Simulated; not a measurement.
A series of runs on TiN (Fm-3m, 2 atoms in the cell)

```
CELL_PARAMETERS angstrom
      0.00000     2.10260     2.10260
      2.10260     0.00000     2.10260
      2.10260     2.10260     0.00000
ATOMIC_POSITIONS crystal
  Ti 0.00000 0.00000 0.00000
  N  0.50000 0.50000 0.50000
```

Base run A: PBE, self-consistent single point.

Its settings: kpoints.mp_grid.grid = 9 9 9; hamiltonian.xc = pbe; hamiltonian.pseudopotentials = {kind: paw} (the program's default PAW files); scf.occupations.method = fermi_dirac; scf.occupations.width = 0.1 eV.

The starting cell comes from a database of computed structures (which also holds hypothetical and non-ambient phases and stackings), without a prior relaxation at this level. Its lattice was rescaled by a random factor within 2.5 % of one. Spin polarisation is off, which suits TiN, a non-magnetic metal. In the base run, with a pressure of about 9 GPa the cell is away from its equilibrium volume at this level. The program's pressure includes its estimate of the finite-basis (Pulay) stress.

ΔF is the free energy per atom less that of run A. 

Run A gave: pressure (GPa) 8.80; TS (meV/atom) 12.3.

Runs:
- B: scf.occupations.method, scf.occupations.width = gaussian, 0.05 eV
- C: scf.occupations.method, scf.occupations.width = gaussian, 0.3 eV
- D: scf.occupations.method, scf.occupations.width = fermi_dirac, 0.2 eV
- E: scf.occupations.method, scf.occupations.width = fermi_dirac, 0.3 eV
- F: scf.occupations.method, scf.occupations.width = methfessel_paxton, 0.05 eV
- G: scf.occupations.method, scf.occupations.width = methfessel_paxton, 0.1 eV
- H: scf.occupations.method, scf.occupations.width = cold, 0.1 eV
- I: scf.occupations.method, scf.occupations.width = cold, 0.3 eV
- J: scf.occupations.method, scf.occupations.width = tetrahedron, default

Problem. What does run F change against A?

Solution. The free energy goes up by 6.1 meV/atom and the pressure goes from 8.80 to 8.67 GPa.

Problem. What does run C change against A?

Solution. The free energy falls by 2.2 meV/atom and the pressure hardly changes (8.80 to 8.85 GPa).

Problem. What does run G change against A?

Solution. The free energy rises by 6.2 meV/atom and the pressure goes from 8.80 to 8.67 GPa.

```tsv
run	ΔF (meV/atom)	pressure (GPa)	TS (meV/atom)
A	0.00	8.80	12.3
B	5.9	8.67	0.3
C	-2.2	8.85	16.6
D	-19.0	9.30	52.1
E	-52.4	10.22	122.3
F	6.1	8.67	-0.1
G	6.2	8.67	-0.1
H	6.1	8.66	-0.3
I	6.9	8.69	0.7
J	9.0	8.69	0.2
```

Keys are those of the program.
